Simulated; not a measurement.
# Effect of pressure 9 GPa on VBiO4

The reference is VBiO4 (space group I4_1/a, No. 88; a = 5.1214 Å, c = 11.6213 Å).

Now apply this change: cell and atoms relaxed at a pressure of 9 GPa.

Computed with DFT with r2SCAN, PAW potentials and a 500 eV plane-wave cutoff, no SOC. Settings: 7×7×7 k-points, 0.05 eV Fermi–Dirac smearing.

```json
[
 {"quantity": "volume per atom", "base": "12.70 Å³", "changed": "12.00 Å³", "shift": "-0.70 Å³"},
 {"quantity": "density", "base": "7.06 g/cm³", "changed": "7.47 g/cm³", "shift": "+0.41 g/cm³"},
 {"quantity": "lattice parameter a", "base": "5.121 Å", "changed": "5.041 Å", "shift": "-0.0808 Å"},
 {"quantity": "c/a ratio", "base": "2.269", "changed": "2.249", "shift": "-0.020"},
 {"quantity": "enthalpy H = E + PV relative to the base's energy", "base": "–", "changed": "+0.69 eV/atom", "shift": "–"},
 {"quantity": "band gap (an upper bound: an edge found on the path is not a true extremum; the changed cell)", "base": "2.46 eV", "changed": "2.22 eV", "shift": "-0.24 eV"}
]
```

Spin-orbit coupling, missing from the scalar runs, can matter with Bi. Load acts through the strain it causes; cell and atoms are relaxed under it. No phonon test of stability was made. Competing high-pressure phases were not computed. Seeded moments were not kept for the base. The final runs are not spin-polarised.
